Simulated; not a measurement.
# S on the O site (S_O) in rock-salt MgO

These are PBE, PAW (plane waves to 420 eV) values and carry that method's errors. A 2×2×2 supercell of 64 sites was used; the energies come from a 2×2×2 shifted sampling of its zone. Site at the start: the O site. Energies of charged states are corrected for periodic images (point charge plus alignment at distant sites). Dielectric constants: PBE linear response of the host. Host gap at this level: 4.46 eV. A cell of this size leaves errors of a few tenths of an eV. Levels are measured in PBE's own, too narrow, gap. Spin–orbit coupling is left out. Each state is the lowest found from its start.

Formation energies E_f are given with the Fermi level at the valence-band maximum. Chemical conditions: Mg-rich (Δμ(O) = -5.37 eV, Δμ(S) = -2.90 eV, bounded by MgS (Fm-3m); only phases computed here count, gases as isolated molecules at 0 K). Reference phases: O: O2 molecule in a box, S: S8 molecule in a box.

```
charge         moment (μB)  point group  largest move off a lattice site (Å)  image correction with alignment (eV)  E_f, Mg-rich (eV)
------  ------------------  -----------  -----------------------------------  ------------------------------------  -----------------
+1*                    1.0            –                                 0.18                                     –                  –
0       not spin-polarised           Oh                                 0.16                                  0.00               2.64
−1*             fractional            –                                 0.17                                     –                  –
```

* At this level the carrier isn't localised at the defect: at charge +1 holes occupy the valence band; at charge −1 electrons occupy the conduction band. Such a state is shallow or no state of the defect, and this cell gives it no level.

Point groups are those of the whole cell at tolerances of 0.03 and 0.1 Å ("near" where only the looser one holds); none is given for unsettled states.

All states together cost roughly 40 core-minutes.
